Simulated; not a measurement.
By PBEsol, the system below comes out a metal.

Crystal: AlFe (Pm-3m, CsCl type, 2 atoms a cell, 11.5 Å³ an atom); planes in its conventional cell. The ferromagnetic order is imposed.

Calculation: PBEsol (plane waves, PAW).

Ballistic conductance counts the channels of both spins, as a mean over 0.1 eV about the Fermi level; spin-orbit coupling is left out.

```tsv
plane	area (Å²)	G/A (10¹⁵ S/m²)
(111)	14.0	1.3
(110)	11.5	1.3
(001)	8.1	?
```

Q: Some entries are withheld; supply them.

A: 
- (001), G/A (10¹⁵ S/m²): 1.2
